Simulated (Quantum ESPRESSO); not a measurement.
**Quantum ESPRESSO run on ZrNi (Cmcm, 4 atoms in the cell): self-consistent single point**

Method: LDA (PZ), GBRV 1.5 ultrasoft (LDA) pseudopotentials (plane waves; Quantum ESPRESSO 7.5).

This input was run:

```fortran
&CONTROL
  calculation = 'scf'
  prefix = 'scf'
  outdir = './tmp/'
  pseudo_dir = './'
  tprnfor = .true.
  tstress = .true.
/
&SYSTEM
  ibrav = 9
  celldm(1) = 6.16525038
  celldm(2) = 3.0780717914
  celldm(3) = 1.2374613411
  nat = 4
  ntyp = 2
  ecutwfc = 50
  ecutrho = 400
  occupations = 'smearing'
  smearing = 'gaussian'
  degauss = 0.019992
/
&ELECTRONS
  conv_thr = 1.0d-10
  mixing_beta = 0.7
/
ATOMIC_SPECIES
Zr    91.2240  zr_lda_v1.uspp.F.UPF
Ni    58.6934  ni_lda_v1.4.uspp.F.UPF
ATOMIC_POSITIONS {crystal}
Zr   -0.63783000    0.36217000   -0.25000000
Zr   -0.36217000    0.63783000   -0.75000000
Ni   -0.91683000    0.08317000   -0.25000000
Ni   -0.08317000    0.91683000   -0.75000000
K_POINTS {automatic}
7 7 5  0 0 0
```

Log, with long lists cut:

```
     G-vector sticks info
     --------------------
     sticks:   dense  smooth     PW     G-vecs:    dense   smooth      PW
     Sum        1863     923    291                60271    21273    3865

     bravais-lattice index     =            9
     lattice parameter (alat)  =       6.1653  a.u.
     unit-cell volume          =     446.3058 (a.u.)^3
     number of atoms/cell      =            4
     number of atomic types    =            2
     number of electrons       =        60.00
     number of Kohn-Sham states=           36
     kinetic-energy cutoff     =      50.0000  Ry
     charge density cutoff     =     400.0000  Ry
     scf convergence threshold =      1.0E-10
     mixing beta               =       0.7000
     number of iterations used =            8  plain     mixing
     Exchange-correlation=  SLA  PZ   NOGX NOGC
                           (   1   1   0   0   0   0   0)

     crystal axes: (cart. coord. in units of alat)
               a(1) = (   0.500000   1.539036   0.000000 )
               a(2) = (  -0.500000   1.539036   0.000000 )
               a(3) = (   0.000000   0.000000   1.237461 )

     reciprocal axes: (cart. coord. in units 2 pi/alat)
               b(1) = (  1.000000  0.324879 -0.000000 )
               b(2) = ( -1.000000  0.324879  0.000000 )
               b(3) = (  0.000000 -0.000000  0.808106 )

     ./zr_lda_v1.uspp.F.UPF
     Pseudo is Ultrasoft + core correction, Zval = 12.0
     Using radial grid of  887 points,  6 beta functions with:
     Q(r) pseudized with  6 coefficients,  rinner =    1.200   1.200   1.200
                                                       1.200   1.200

     ./ni_lda_v1.4.uspp.F.UPF
     Pseudo is Ultrasoft + core correction, Zval = 18.0
     Using radial grid of  865 points,  6 beta functions with:
     Q(r) pseudized with 10 coefficients,  rinner =    0.980   0.980   0.980
                                                       0.980   0.980

     atomic species   valence    mass     pseudopotential
     Zr               12.00    91.22400     Zr( 1.00)
     Ni               18.00    58.69340     Ni( 1.00)

      8 Sym. Ops., with inversion, found ( 4 have fractional translation)

   Cartesian axes

     site n.     atom                  positions (alat units)
         1        Zr     tau(   1) = (  -0.5000000  -0.4242506  -0.3093653  )
         2        Zr     tau(   2) = (  -0.5000000   0.4242506  -0.9280960  )
         3        Ni     tau(   3) = (  -0.5000000  -1.2830327  -0.3093653  )
         4        Ni     tau(   4) = (  -0.5000000   1.2830327  -0.9280960  )

     number of k points=    48  Gaussian smearing, width (Ry)=  0.0200
                       cart. coord. in units 2pi/alat
        k(    1) = (   0.0000000   0.0000000   0.0000000), wk =   0.0081633
        k(    2) = (   0.0000000   0.0000000   0.1616212), wk =   0.0163265
        k(    3) = (   0.0000000   0.0000000   0.3232424), wk =   0.0163265
   [... 45 lines left out ...]

     Dense  grid:    60271 G-vectors     FFT dimensions: (  64,  64,  50)

     Smooth grid:    21273 G-vectors     FFT dimensions: (  45,  45,  36)

     Initial potential from superposition of free atoms

     starting charge      55.9964, renormalised to      60.0000

     negative rho (up, down):  1.284E-01 0.000E+00

     Self-consistent Calculation

     iteration #  1     ecut=    50.00 Ry     beta= 0.70
     Davidson diagonalization with overlap
     ethr =  1.00E-02,  avg # of iterations =  3.5

     negative rho (up, down):  1.098E-01 0.000E+00

     total energy              =    -820.83733888 Ry
     estimated scf accuracy    <      87.15483814 Ry

     iteration #  2     ecut=    50.00 Ry     beta= 0.70
     Davidson diagonalization with overlap
     ethr =  1.00E-02,  avg # of iterations =  4.0

     negative rho (up, down):  9.657E-02 0.000E+00

     total energy              =    -868.58067320 Ry
     estimated scf accuracy    <     242.70691115 Ry

     iteration #  3     ecut=    50.00 Ry     beta= 0.70
     Davidson diagonalization with overlap
     ethr =  1.00E-02,  avg # of iterations =  4.7

     negative rho (up, down):  1.148E-01 0.000E+00

     total energy              =    -886.81914030 Ry
     estimated scf accuracy    <      35.19235583 Ry

   [... 23 blocks of this kind left out ...]

     iteration # 27     ecut=    50.00 Ry     beta= 0.70
     Davidson diagonalization with overlap
     ethr =  7.94E-13,  avg # of iterations =  4.5

     negative rho (up, down):  1.225E-01 0.000E+00

     total energy              =    -885.13313585 Ry
     estimated scf accuracy    <          1.3E-10 Ry

     iteration # 28     ecut=    50.00 Ry     beta= 0.70
     Davidson diagonalization with overlap
     ethr =  2.14E-13,  avg # of iterations =  1.2

     negative rho (up, down):  1.225E-01 0.000E+00

     End of self-consistent calculation

          k = 0.0000 0.0000 0.0000 (  2639 PWs)   bands (ev):

   -87.0874 -87.0816 -47.9723 -47.9348 -47.8990 -47.8928 -47.8918 -47.8680
   -33.0658 -33.0031 -11.3119 -11.2504 -11.0189 -10.9581 -10.9252 -10.9016
     8.5223  11.4065  11.8383  12.0949  12.1500  12.7577  13.3262  13.3914
    13.6130  13.7413  13.8871  14.0672  15.5376  16.0601  16.1592  16.6926
    17.8550  18.0354  18.3916  19.0521

          k = 0.0000 0.0000 0.1616 (  2659 PWs)   bands (ev):

   -87.0868 -87.0821 -47.9701 -47.9407 -47.8984 -47.8934 -47.8873 -47.8691
   -33.0585 -33.0077 -11.2753 -11.2547 -11.0653 -10.9592 -10.9535 -10.9078
     9.0040  11.4956  11.8097  12.2953  12.6740  12.9144  13.1913  13.3488
    13.7325  13.7368  13.7683  13.8230  15.3907  15.8238  16.0698  16.3877
    17.1734  17.7497  18.0125  18.9830

   [... 46 blocks of this kind left out ...]

     the Fermi energy is    15.6030 ev

!    total energy              =    -885.13313585 Ry
     estimated scf accuracy    <          1.5E-12 Ry
     smearing contrib. (-TS)   =      -0.00806785 Ry
     internal energy E=F+TS    =    -885.12506801 Ry

     The total energy is F=E-TS. E is the sum of the following terms:
     one-electron contribution =    -545.91826980 Ry
     hartree contribution      =     303.29866446 Ry
     xc contribution           =    -105.48712684 Ry
     ewald contribution        =    -537.01833583 Ry

     convergence has been achieved in  28 iterations

     negative rho (up, down):  1.225E-01 0.000E+00

     Forces acting on atoms (cartesian axes, Ry/au):

     atom    1 type  1   force =     0.00000000    0.00127393    0.00000000
     atom    2 type  1   force =     0.00000000   -0.00127393    0.00000000
     atom    3 type  2   force =     0.00000000   -0.00451885    0.00000000
     atom    4 type  2   force =     0.00000000    0.00451885    0.00000000

     Total force =     0.006640     Total SCF correction =     0.000000

     negative rho (up, down):  1.225E-01 0.000E+00
          total   stress  (Ry/bohr**3)                   (kbar)     P=      -75.05
  -0.00045496  -0.00000000   0.00000000          -66.93       -0.00        0.00
   0.00000000  -0.00057201   0.00000000            0.00      -84.15        0.00
   0.00000000   0.00000000  -0.00050354            0.00        0.00      -74.07

   JOB DONE.
```

The run converged in 28 iterations.

The starting cell comes from a database of computed structures (which also holds hypothetical and non-ambient phases and stackings), without a prior relaxation at this level. Spin polarisation is off. With a pressure of about -8 GPa the cell is away from its equilibrium volume at this level.

Cost on one core of a shared machine: roughly 5 min.
